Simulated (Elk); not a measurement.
Worked example: self-consistent single point of Cu (Fm-3m, 1 atom in the cell) in Elk.

Method of the run: Elk with PBE, all-electron FP-LAPW, Elk's shipped species files, APW+lo basis with extra local orbitals.

```
CELL_PARAMETERS angstrom
      0.00000     1.81042     1.81042
      1.81042     0.00000     1.81042
      1.81042     1.81042     0.00000
ATOMIC_POSITIONS crystal
  Cu 0.00000 0.00000 0.00000
```

Reference input (self-consistent single point, DFT, PBE, all-electron FP-LAPW, Elk's shipped species files, APW+lo basis with extra local orbitals): xctype = 20; rgkmax = 7.5; stype = 3; swidth = 0.00367493 Ha; ngridk = 10 10 10; gmaxvr = 14 1/bohr; nxlo = 2; lorbcnd = true; lmaxi = 2. This run's input differs from it in these lines:

```diff
@@ -22,6 +22,6 @@
 stype
-  3
+  1
 
 swidth
-  0.00367493
+  0.000734986
 
@@ -45,3 +45,3 @@
 ngridk
-  10 10 10
+  16 16 16
```

Log, with long lists cut:

```
│ Self-consistent loop started │
│ Loop number : 1 │
 total energy                :     -1644.28330999
│ Loop number : 2 │
 total energy                :     -1644.92200751
RMS change in Kohn-Sham potential (target) :   0.4612250312     (  0.1000000000E-05)
Absolute change in total energy (target)   :   0.6386975159     (  0.1000000000E-03)
│ Loop number : 3 │
 total energy                :     -1646.72741797
RMS change in Kohn-Sham potential (target) :   0.3890135845     (  0.1000000000E-05)
Absolute change in total energy (target)   :    1.965084844     (  0.1000000000E-03)
│ Loop number : 4 │
   [... lines left out ...]
Absolute change in total energy (target)   :   0.2221232500E-02 (  0.1000000000E-03)
│ Loop number : 13 │
 total energy                :     -1655.09643568
RMS change in Kohn-Sham potential (target) :   0.4429408122E-05 (  0.1000000000E-05)
Absolute change in total energy (target)   :   0.4032895795E-03 (  0.1000000000E-03)
│ Loop number : 14 │
 total energy                :     -1655.09632832
RMS change in Kohn-Sham potential (target) :   0.9142509693E-06 (  0.1000000000E-05)
Absolute change in total energy (target)   :   0.6541128641E-05 (  0.1000000000E-03)
Convergence targets achieved

│ Loop number : 15 │

Energies :
 Fermi                       :     0.242688256532
 total energy                :     -1655.09630159

Density of states at Fermi energy :    25.55838934
 (states/Hartree/unit cell)

Estimated indirect band gap :   0.2121633772E-02
 from k-point     85 to k-point    123
Estimated direct band gap   :   0.6224844601E-01
 at k-point     31

Charges :
 core                        :    12.00000000
 valence                     :    17.00000000
 interstitial                :   0.7052748505
 muffin-tins (core leakage)
  species :    1 (Cu)
   atom    1                 :    28.29472515     (  0.1653796742E-03)
 total in muffin-tins        :    28.29472515
 total calculated charge     :    28.99237348
 total charge                :    29.00000000
 error                       :   0.7626515973E-02

│ Self-consistent loop stopped │
```

The run converged in 15 iterations. The count includes the last loop, which Elk runs after its targets are met. 

The starting cell has typed, rounded lattice constants, without a prior relaxation at this level. Its lattice was rescaled by up to half a per cent. Spin polarisation is off. Values depend on the basis (sphere radii, cutoffs, local orbitals), which need not be converged. The log's line on a gap gives a spacing of levels on this mesh, which the program prints for metals too. Its density of states at the Fermi energy isn't converged either: with so narrow a smearing it hangs on the few levels of this mesh that lie near the Fermi energy, and it isn't a property of copper.
